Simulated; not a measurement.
Mg2Si: response to strain

Base system: Mg2Si (space group Fm-3m, No. 225; a = 6.364 Å). Axes: x, y, z lie along the cube axes.

Strains are applied to the cell and any free atomic positions relax; under biaxial strain the out-of-plane vector relaxes too.

Method: PBE/PAW, no spin-orbit coupling, earlier PAW set.

Question: Only one of these has no band gap. Which?
A) isotropic strain +5.93 %
B) isotropic strain −0.74 %
C) biaxial strain −4.44 %, plane normal [110], relaxed out of plane

Answer: C, biaxial strain −4.44 %, plane normal [110], relaxed out of plane. Computed: isotropic strain −0.74 %: 0.19 eV; biaxial strain −4.44 %, plane normal [110], relaxed out of plane: zero; isotropic strain +5.93 %: 0.15 eV

The mesh was chosen for an insulator and is coarse for the gapless case. No phonon test of stability was made. All final runs are without spin polarisation. The zero or small gap of Mg2Si can change with the level of theory.
